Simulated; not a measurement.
A self-consistent single point of Re in the double-hcp stacking (P6_3/mmc, 4 atoms in the cell; rhenium's stable form is plain hcp, with 2 atoms) with the unnamed code.

Level of theory: PBEsol, PAW files made with PBE (plane waves; the unnamed code).

```
Re
1.0
    2.76833     0.00000     0.00000
   -1.38416     2.39744     0.00000
    0.00000     0.00000     8.94511
Re
4
Cartesian
  0.00000   0.00000   0.00000
  0.00000   0.00000   4.47255
  0.00000   1.59829   2.23628
  1.38416   0.79915   6.70883
```

Reference input (self-consistent single point, DFT, PBE, plane waves, PAW files): basis.ecutwfc = 420 eV; kpoints.mp_grid.grid = 11 11 3; hamiltonian.xc = pbe; hamiltonian.pseudopotentials = {kind: paw} (the program's default PAW files); scf.occupations.method = fermi_dirac; scf.occupations.width = 0.05 eV. This run's input differs from it in these lines:

Unnamed-code input:
```diff
@@ -16,3 +16,3 @@
 hamiltonian:
-  xc: pbe
+  xc: pbesol
   pseudopotentials: { paw: { folder: ./paw }, kind: paw }
```

The program printed (abridged):

```
SCF iter   1: F=—  HF=-42954.368402 eV  |F-HF|=—  |Δ(HF+E_count)|=         —  Δρ=6.31e-2  dr2=2.20e0  ethr=3.10e-3  ⟨swp⟩=5.1  Hψ=3735  notcnv=0
all-band conjugate gradients solve this SCF's bands
preconditioner: auto → Kerker (q_TF=auto, 2.733 Å⁻¹)
SCF iter   2: F=—  HF=-42953.753081 eV  |F-HF|=—  |Δ(HF+E_count)|=   6.15e-1  Δρ=3.57e-2  dr2=6.78e-1  ethr=3.10e-3  ⟨swp⟩=2.9  Hψ=1952  notcnv=0  defer=17
SCF iter   3: F=—  HF=-42953.492147 eV  |F-HF|=—  |Δ(HF+E_count)|=   2.61e-1  Δρ=3.43e-3  dr2=2.86e-3  ethr=1.13e-3  ⟨swp⟩=3.0  Hψ=2219  notcnv=0  defer=17
SCF iter   4: F=—  HF=-42953.492642 eV  |F-HF|=—  |Δ(HF+E_count)|=   4.94e-4  Δρ=3.73e-4  dr2=5.73e-5  ethr=4.77e-6  ⟨swp⟩=1.4  Hψ=1401  notcnv=0  defer=16
SCF iter   5: F=—  HF=-42953.492636 eV  |F-HF|=—  |Δ(HF+E_count)|=   5.63e-6  Δρ=7.54e-5  dr2=2.42e-6  ethr=9.56e-8  ⟨swp⟩=2.2  Hψ=1702  notcnv=0  defer=16
SCF iter   6: F=-42953.492636 eV  HF=-42953.492636 eV  |F-HF|=4.05e-8  |Δ(HF+E_count)|=   4.65e-8  Δρ=1.07e-5  dr2=6.90e-8  ethr=1.67e-10  ⟨swp⟩=5.1  Hψ=4914  notcnv=0
SCF 1 converged in 6 iterations: F = -42953.492636 eV  dr2 = 6.90e-8
Free energy (F): -42953.492636 eV
Internal energy: -42953.468153 eV  (E = F + TS)
E sigma→0 (E₀):  -42953.480395 eV
Entropy (-TS):   -0.024483 eV (-6.121 meV/atom)
Fermi energy:    23.699240 eV
--- Forces (eV/Å), atoms counted from 1 ---
  atom   1  Re    -0.00000000     0.00000000     0.00000000
   [... zero for the other atoms too ...]
--- Stress (GPa, compression-positive) ---
       -7.572204       0.000000       0.000000
        0.000000      -7.572204       0.000000
        0.000000       0.000000      -7.299023
  P = ⅓ Tr σ = -7.4811 GPa (-74.811 kbar)
  The stress holds the Pulay correction. Without it, at fixed plane waves, as pw.x and ABINIT print it: P = -7.5661 GPa
```

The run converged in 6 iterations. Against the reference run the pressure goes from 2.54 to -7.48 GPa.

The starting cell comes from a database of computed structures (which also holds hypothetical and non-ambient phases and stackings), without a prior relaxation at this level. Its lattice was rescaled by a random factor within 2.5 % of one. Spin polarisation is off. With a pressure of about -7 GPa the cell is away from its equilibrium volume at this level. The unnamed code's pressure includes its estimate of the finite-basis (Pulay) stress.
